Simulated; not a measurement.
Input and output of a self-consistent single point for a (001) slab of ZrS2 (cut from a parent of space group no. 164; 6 atoms in the cell) (unnamed code).

Level of theory: PBE (plane waves, PAW; the unnamed code).

```
CELL_PARAMETERS angstrom
      3.67098     0.00000     0.00000
     -1.83549     3.17916     0.00000
      0.00000     0.00000    22.75608
ATOMIC_POSITIONS crystal
  Zr 0.00000 0.00000 0.37174
  S  0.33333 0.66667 0.43587
  S  0.66667 0.33333 0.30761
  Zr 0.00000 0.00000 0.62826
  S  0.33333 0.66667 0.69239
  S  0.66667 0.33333 0.56413
```

Reference input (self-consistent single point, DFT, PBE, plane waves, default PAW files): basis.ecutwfc = 420 eV; kpoints.mp_grid.grid = 7 7 1; hamiltonian.xc = pbe; hamiltonian.pseudopotentials = {kind: paw} (the program's default PAW files); scf.occupations.method = fermi_dirac; scf.occupations.width = 0.02 eV. This run's input differs from it in these lines:

Unnamed-code input:
```diff
@@ -16,3 +16,3 @@
   mp_grid:
-    grid: [7, 7, 1]
+    grid: [14, 14, 1]
 hamiltonian:
```

Output, abridged:

```
SCF iter   1: F=—  HF=-11985.255951 eV  |F-HF|=—  |Δ(HF+E_count)|=         —  Δρ=1.26e-3  dr2=2.48e-2  ethr=1.77e-3  ⟨swp⟩=6.7  Hψ=3377  notcnv=0
all-band conjugate gradients solve this SCF's bands
preconditioner: auto → Resta (q_TF=auto, 2.051 Å⁻¹)
SCF iter   2: F=—  HF=-11985.256927 eV  |F-HF|=—  |Δ(HF+E_count)|=   9.76e-4  Δρ=7.62e-4  dr2=3.46e-3  ethr=5.17e-5  ⟨swp⟩=2.5  Hψ=1432  notcnv=0  defer=46
   [... lines left out ...]
SCF iter   5: F=—  HF=-11985.257581 eV  |F-HF|=—  |Δ(HF+E_count)|=   1.43e-4  Δρ=3.88e-5  dr2=1.34e-5  ethr=1.48e-7  ⟨swp⟩=2.1  Hψ=1041  notcnv=0  defer=46
SCF iter   6: F=—  HF=-11985.257578 eV  |F-HF|=—  |Δ(HF+E_count)|=   3.74e-6  Δρ=2.71e-5  dr2=5.64e-6  ethr=2.79e-8  ⟨swp⟩=2.0  Hψ=974  notcnv=0  defer=46
SCF iter   7: F=—  HF=-11985.257576 eV  |F-HF|=—  |Δ(HF+E_count)|=   1.25e-6  Δρ=8.38e-6  dr2=2.14e-7  ethr=1.17e-8  ⟨swp⟩=2.0  Hψ=962  notcnv=0  defer=46
SCF iter   8: F=-11985.257577 eV  HF=-11985.257577 eV  |F-HF|=2.10e-9  |Δ(HF+E_count)|=   1.94e-7  Δρ=1.66e-6  dr2=8.37e-9  ethr=2.08e-10  ⟨swp⟩=10.8  Hψ=3335  notcnv=0
SCF 1 converged in 8 iterations: F = -11985.257577 eV  dr2 = 8.37e-9
Free energy (F): -11985.257577 eV
Internal energy: -11985.257577 eV  (E = F + TS)
E sigma→0 (E₀):  -11985.257577 eV
Fermi energy:    0.972769 eV
--- Forces (eV/Å), atoms counted from 1 ---
  atom   1  Zr    -0.00000000    -0.00000000    -0.04474305
  atom   2  S      0.00000000    -0.00000000    -0.14964791
  atom   3  S      0.00000000     0.00000000     0.04604708
  atom   4  Zr     0.00000000     0.00000000     0.04474305
  atom   5  S      0.00000000    -0.00000000    -0.04604708
  atom   6  S      0.00000000     0.00000000     0.14964791
--- Stress (GPa, compression-positive) ---
        0.207928       0.000000       0.000000
        0.000000       0.207928       0.000000
        0.000000       0.000000       0.177915
  P = ⅓ Tr σ = 0.1979 GPa (1.979 kbar)
  The stress holds the Pulay correction. Without it, at fixed plane waves, as pw.x and ABINIT print it: P = 0.1897 GPa
```

The run converged in 8 iterations. Against the reference run the free energy falls by 1.3 meV/atom, the largest force hardly changes (0.154 to 0.150 eV/Å) and the gap on the mesh goes from 1.111 to 1.075 eV.

The starting cell has typed, rounded lattice constants, without a prior relaxation at this level. The slab is cut from that crystal, and its faces are unrelaxed. Its lattice was rescaled by up to half a per cent. Spin polarisation is off, which suits this closed-shell slab: it is two whole S–Zr–S layers, cut between layers, so that no covalent bonds are broken.
